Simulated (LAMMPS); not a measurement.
Surface tension of the liquid across the composition of CdSe (zinc blende) with a share x of Cd sites Hg; each row has its own temperature.

Level of theory: classical MD, pair style sw, file CdTeZnSeHgS0.sw; code LAMMPS.

```tsv
x	surface tension	T (K)
0.25	0.118 ± 0.009 N/m	1670
0.5	0.10 ± 0.02 N/m	1530
0.75	0.11 ± 0.01 N/m	1390
```

Caution: real mixed crystals of this kind melt over a range of temperatures, and the melt loses its more volatile elements when open.

Uncertainties are statistical and leave out the potential's own error. The rows differ by about as much as these uncertainties, so they show no clear trend with x.
